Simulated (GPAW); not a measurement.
**σxx against uniaxial strain in diamond-structure C (space group 227): C11 (GPAW, PBE)**

```
C
1.0
    0.00000     1.78632     1.78632
    1.75952     0.00000     1.78632
    1.75952     1.78632     0.00000
C
2
Direct
  0.50000   0.50000   0.50000
  0.75000   0.75000   0.75000
```

Method: PBE, GPAW PAW datasets PBE (gpaw-data 1.0.1) (plane waves; GPAW). Settings: mode = pw; ecut = 1040 eV; xc = PBE; kpts = 18 18 18; mesh shift (steps) = 0 0 0; occupations.name = fermi-dirac; occupations.width = 0.01 eV; nbands = -6; convergence.density = 1e-06 e/electron; convergence.energy = 1e-06 eV/electron; convergence.bands = -4; symmetry.symmorphic = false; symmetry.tolerance = 0.0005; maxiter = 100. The cell above is the first row's. The rows stretch one cube axis (x) by the strain ε and hold the other two. Stress is positive in tension. In all rows fractional positions and the k mesh are held.

```csv
ε (%),σxx (GPa)
-1.5,-15.69
-1.0,-10.26
-0.5,-4.90
0.0,0.39
0.5,5.61
1.0,10.77
1.5,15.85
2.0,?
```

Question: Fit σxx against ε with a parabola, and predict the withheld value at ε = 2.0.

Answer: Least squares gives σxx = 0.390 + 10.5136·ε - 0.1376·ε². Residuals (row less fit): 0.000, 0.001, 0.001, 0.000, -0.002, 0.004, -0.001; standard error 0.003 (degrees of freedom: 4). The slope at ε = 0, 10.5136 GPa per cent, gives C11 ≈ 100 × 10.5136 = 1051 GPa, for the static lattice. At the withheld row, σxx = 0.390 + 10.5136 × 2.0 - 0.1376 × 2.0² = 20.867 GPa. The calculation gives 20.86 GPa, 0.007 GPa below the prediction (under 0.05 % of the range of σxx in the table). The row lies outside the fitted rows, so this is an extrapolation.

Carrying the step between the two nearest rows on in a straight line would have given 20.93, off by 0.07; series whose last step already gives the withheld value aren't shown. The reference cell has the volume at which an earlier scan in this program and functional put its minimum by a fit. The runs keep the symmetry of the cell, so they don't test it for distortions. The unstrained cell stands at a pressure of -0.39 GPa, and the constants belong to that pressure. By symmetry this strain leaves no force on the atoms; the largest in the rows is 0.000 eV/Å. Cutoffs and mesh are single choices, not tested for convergence of this quantity. Series with a scatter that would blur these digits, or in which a gap closes, are not shown. Strain series were run only where this level's volume lies within 10 % of a first guess from the measured size.
